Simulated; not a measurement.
Worked example: self-consistent single point of Tc₃Ni (P6_3/mmc, 8 atoms in the cell) in the unnamed code.

Computed with PBEsol, PAW files (plane waves; the unnamed code).

```
CELL_PARAMETERS angstrom
      5.41678     0.00000     0.00000
     -2.70839     4.69107     0.00000
      0.00000     0.00000     4.37200
ATOMIC_POSITIONS crystal
  Ni 0.66667 0.33333 0.25000
  Ni 0.33333 0.66667 0.75000
  Tc 0.83408 0.66816 0.75000
  Tc 0.16592 0.33184 0.25000
  Tc 0.16592 0.83408 0.25000
  Tc 0.83408 0.16592 0.75000
  Tc 0.33184 0.16592 0.75000
  Tc 0.66816 0.83408 0.25000
```

Reference input (self-consistent single point, DFT, LDA (PW92), plane waves, PAW files): basis.ecutwfc = 36.7 Ry; kpoints.mp_grid.grid = 5 5 5; hamiltonian.xc = lda; hamiltonian.pseudopotentials = {kind: paw} (the program's default PAW files); scf.occupations.method = gaussian; scf.occupations.width = 0.0147 Ry. This run's input differs from it in these lines:

Unnamed-code input:
```diff
@@ -20,3 +20,3 @@
 hamiltonian:
-  xc: lda
+  xc: pbesol
   pseudopotentials: { paw: { folder: ./paw }, kind: paw }
```

The program printed (abridged):

```
SCF iter   1: F=—  HF=-43638.262442 eV  |F-HF|=—  |Δ(HF+E_count)|=         —  Δρ=6.86e-2  dr2=5.63e0  ethr=3.10e-3  ⟨swp⟩=4.9  Hψ=3357  notcnv=0
all-band conjugate gradients solve this SCF's bands
preconditioner: auto → Kerker (q_TF=auto, 2.786 Å⁻¹)
SCF iter   2: F=—  HF=-43637.052572 eV  |F-HF|=—  |Δ(HF+E_count)|=    1.21e0  Δρ=3.57e-2  dr2=1.49e0  ethr=3.10e-3  ⟨swp⟩=2.6  Hψ=1996  notcnv=0  defer=40
   [... lines left out ...]
SCF iter   6: F=—  HF=-43636.693827 eV  |F-HF|=—  |Δ(HF+E_count)|=   2.49e-5  Δρ=3.54e-4  dr2=1.38e-4  ethr=1.74e-7  ⟨swp⟩=2.0  Hψ=1812  notcnv=0  defer=39
SCF iter   7: F=—  HF=-43636.693818 eV  |F-HF|=—  |Δ(HF+E_count)|=   9.17e-6  Δρ=4.11e-5  dr2=1.26e-6  ethr=1.10e-7  ⟨swp⟩=1.5  Hψ=1117  notcnv=0  defer=39
SCF iter   8: F=—  HF=-43636.693860 eV  |F-HF|=—  |Δ(HF+E_count)|=   4.25e-5  Δρ=1.56e-5  dr2=2.89e-7  ethr=7.94e-11  ⟨swp⟩=10.0  Hψ=5117  notcnv=0
SCF iter   9: F=-43636.693860 eV  HF=-43636.693860 eV  |F-HF|=9.27e-9  |Δ(HF+E_count)|=   6.16e-8  Δρ=3.82e-6  dr2=1.02e-8  ethr=7.94e-11  ⟨swp⟩=4.2  Hψ=3878  notcnv=0
SCF 1 converged in 9 iterations: F = -43636.693860 eV  dr2 = 1.02e-8
Free energy (F): -43636.693860 eV
Internal energy: -43636.595433 eV  (E = F + TS)
E sigma→0 (E₀):  -43636.644646 eV
Entropy (-TS):   -0.098427 eV (-12.303 meV/atom)
Fermi energy:    20.716532 eV
--- Forces (eV/Å), atoms counted from 1 ---
  atom   1  Ni    -0.00000000    -0.00000000     0.00000000
  atom   2  Ni     0.00000000     0.00000000     0.00000000
  atom   3  Tc    -0.00000000     0.17153695     0.00000000
  atom   4  Tc    -0.00000000    -0.17153695     0.00000000
  atom   5  Tc    -0.14855535     0.08576847     0.00000000
  atom   6  Tc     0.14855535    -0.08576847     0.00000000
  atom   7  Tc    -0.14855535    -0.08576847     0.00000000
  atom   8  Tc     0.14855535     0.08576847     0.00000000
--- Stress (GPa, compression-positive) ---
      -17.394063       0.000000       0.000000
        0.000000     -17.394063       0.000000
        0.000000       0.000000     -18.190715
  P = ⅓ Tr σ = -17.6596 GPa (-176.596 kbar)
  The stress holds the Pulay correction. Without it, at fixed plane waves, as pw.x and ABINIT print it: P = -17.6945 GPa
```

The run converged in 9 iterations. Against the reference run the pressure goes from -23.11 to -17.66 GPa and the largest force goes from 0.185 to 0.172 eV/Å.

The starting cell comes from a database of computed structures (which also holds hypothetical and non-ambient phases and stackings), without a prior relaxation at this level. Its lattice was rescaled by a random factor within 2.5 % of one. Spin polarisation is off. With a pressure of about -18 GPa the cell is away from its equilibrium volume at this level. The unnamed code's pressure includes its estimate of the finite-basis (Pulay) stress. The cutoff lies below the one recommended for these files.
